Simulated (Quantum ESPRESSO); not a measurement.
A self-consistent single point of ZnNi (P4mm, 2 atoms in the cell) with Quantum ESPRESSO

Level of theory: LDA (PZ), PSlibrary PAW (LDA) pseudopotentials (plane waves; Quantum ESPRESSO 7.5).

Input:

```fortran
&CONTROL
    calculation = 'scf'
    prefix = 'run'
    outdir = './tmp'
    pseudo_dir = './'
    tprnfor = .true.
    tstress = .true.
/
&SYSTEM
    ibrav = 0
    nat = 2
    ntyp = 2
    ecutwfc = 50
    ecutrho = 300
    occupations = 'smearing'
    smearing = 'fermi-dirac'
    degauss = 0.0073499
/
&ELECTRONS
    conv_thr = 1e-10
    mixing_beta = 0.7
/
ATOMIC_SPECIES
Zn    65.3800  Zn.pz-dn-kjpaw_psl.1.0.0.UPF
Ni    58.6934  Ni.pz-n-kjpaw_psl.1.0.0.UPF
CELL_PARAMETERS {angstrom}
   2.71006300     0.00000000     0.00000000
   0.00000000     2.71006300     0.00000000
   0.00000000     0.00000000     3.19786000
ATOMIC_POSITIONS {angstrom}
Zn    1.35503150    1.35503150    1.64892854
Ni    0.00000000    0.00000000    0.00000000
K_POINTS {automatic}
8 8 7  0 0 0
```

Log, with long lists cut:

```
     file Zn.pz-dn-kjpaw_psl.1.0.0.UPF: wavefunction(s)  4S 3D renormalized
     file Ni.pz-n-kjpaw_psl.1.0.0.UPF: wavefunction(s)  4S 3D renormalized
     Message from routine setup:
     using ibrav=0 with symmetry is DISCOURAGED, use correct ibrav instead
     G-vector sticks info
     --------------------
     sticks:   dense  smooth     PW     G-vecs:    dense   smooth      PW
     Sum         621     421    137                13877     7607    1407

     bravais-lattice index     =            0
     lattice parameter (alat)  =       5.1213  a.u.
     unit-cell volume          =     158.4947 (a.u.)^3
     number of atoms/cell      =            2
     number of atomic types    =            2
     number of electrons       =        22.00
     number of Kohn-Sham states=           15
     kinetic-energy cutoff     =      50.0000  Ry
     charge density cutoff     =     300.0000  Ry
     scf convergence threshold =      1.0E-10
     mixing beta               =       0.7000
     number of iterations used =            8  plain     mixing
     Exchange-correlation= SLA  PZ   NOGX NOGC
                           (   1   1   0   0   0   0   0)

     crystal axes: (cart. coord. in units of alat)
               a(1) = (   1.000000   0.000000   0.000000 )
               a(2) = (   0.000000   1.000000   0.000000 )
               a(3) = (   0.000000   0.000000   1.179995 )

     reciprocal axes: (cart. coord. in units 2 pi/alat)
               b(1) = (  1.000000  0.000000  0.000000 )
               b(2) = (  0.000000  1.000000  0.000000 )
               b(3) = (  0.000000  0.000000  0.847461 )

     ./Zn.pz-dn-kjpaw_psl.1.0.0.UPF
     Pseudo is Projector augmented-wave + core cor, Zval = 12.0
     Shape of augmentation charge: PSQ
     Using radial grid of 1201 points,  6 beta functions with:
     Q(r) pseudized with 0 coefficients

     ./Ni.pz-n-kjpaw_psl.1.0.0.UPF
     Pseudo is Projector augmented-wave + core cor, Zval = 10.0
     Shape of augmentation charge: PSQ
     Using radial grid of 1195 points,  6 beta functions with:
     Q(r) pseudized with 0 coefficients

     atomic species   valence    mass     pseudopotential
     Zn               12.00    65.38000     Zn( 1.00)
     Ni               10.00    58.69340     Ni( 1.00)

      8 Sym. Ops. (no inversion) found

   Cartesian axes

     site n.     atom                  positions (alat units)
         1        Zn     tau(   1) = (   0.5000000   0.5000000   0.6084466  )
         2        Ni     tau(   2) = (   0.0000000   0.0000000   0.0000000  )

     number of k points=    60  Fermi-Dirac smearing, width (Ry)=  0.0073
                       cart. coord. in units 2pi/alat
        k(    1) = (   0.0000000   0.0000000   0.0000000), wk =   0.0044643
        k(    2) = (   0.0000000   0.0000000   0.1210659), wk =   0.0089286
        k(    3) = (   0.0000000   0.0000000   0.2421318), wk =   0.0089286
   [... 57 lines left out ...]

     Dense  grid:    13877 G-vectors     FFT dimensions: (  30,  30,  36)

     Smooth grid:     7607 G-vectors     FFT dimensions: (  24,  24,  27)

     Initial potential from superposition of free atoms

     starting charge      21.9971, renormalised to      22.0000

     Self-consistent Calculation

     iteration #  1     ecut=    50.00 Ry     beta= 0.70
     Davidson diagonalization with overlap
     ethr =  1.00E-02,  avg # of iterations =  3.5

     total energy              =    -418.97486018 Ry
     estimated scf accuracy    <       0.33217130 Ry

     iteration #  2     ecut=    50.00 Ry     beta= 0.70
     Davidson diagonalization with overlap
     ethr =  1.51E-03,  avg # of iterations =  3.8

     total energy              =    -418.56887456 Ry
     estimated scf accuracy    <       6.22539550 Ry

     iteration #  3     ecut=    50.00 Ry     beta= 0.70
     Davidson diagonalization with overlap
     ethr =  1.51E-03,  avg # of iterations =  3.2

     total energy              =    -419.22503196 Ry
     estimated scf accuracy    <       0.00523962 Ry

   [... 6 blocks of this kind left out ...]

     iteration # 10     ecut=    50.00 Ry     beta= 0.70
     Davidson diagonalization with overlap
     ethr =  1.04E-11,  avg # of iterations =  1.3

     total energy              =    -419.22862987 Ry
     estimated scf accuracy    <          1.0E-09 Ry

     iteration # 11     ecut=    50.00 Ry     beta= 0.70
     Davidson diagonalization with overlap
     ethr =  4.68E-12,  avg # of iterations =  2.0

     End of self-consistent calculation

          k = 0.0000 0.0000 0.0000 (   945 PWs)   bands (ev):

     2.7492   5.3440   5.4336   6.2328   6.2328   6.4143  10.6769  10.8910
    12.1509  12.1509  12.3807  16.7145  22.5071  22.5071  22.8567

          k = 0.0000 0.0000 0.1211 (   953 PWs)   bands (ev):

     3.0560   5.3724   5.4938   6.2283   6.2283   6.4213  10.6493  10.7568
    12.0492  12.0492  12.3717  15.0004  22.9943  22.9943  25.1859

   [... 58 blocks of this kind left out ...]

     the Fermi energy is    13.0841 ev

!    total energy              =    -419.22862987 Ry
     estimated scf accuracy    <          7.7E-11 Ry
     smearing contrib. (-TS)   =      -0.00207258 Ry
     internal energy E=F+TS    =    -419.22655729 Ry

     The total energy is F=E-TS. E is the sum of the following terms:
     one-electron contribution =     -59.39437636 Ry
     hartree contribution      =      62.59987982 Ry
     xc contribution           =     -87.48258402 Ry
     ewald contribution        =    -163.40218188 Ry
     one-center paw contrib.   =    -171.54729484 Ry

     convergence has been achieved in  11 iterations

     Forces acting on atoms (cartesian axes, Ry/au):

     atom    1 type  1   force =     0.00000000    0.00000000   -0.01316309
     atom    2 type  2   force =     0.00000000    0.00000000    0.01316309

     Total force =     0.018615     Total SCF correction =     0.000001

          total   stress  (Ry/bohr**3)                   (kbar)     P=     -114.39
  -0.00080437   0.00000000   0.00000000         -118.33        0.00        0.00
   0.00000000  -0.00080437   0.00000000            0.00     -118.33        0.00
   0.00000000   0.00000000  -0.00072403            0.00        0.00     -106.51

   JOB DONE.
```

The run converged in 11 iterations.

The starting cell comes from a database of computed structures (which also holds hypothetical and non-ambient phases and stackings), without a prior relaxation at this level. Its lattice was rescaled by up to half a per cent. One atom was moved a little off its site on purpose. Spin polarisation is off. With a pressure of about -11 GPa the cell is away from its equilibrium volume at this level.
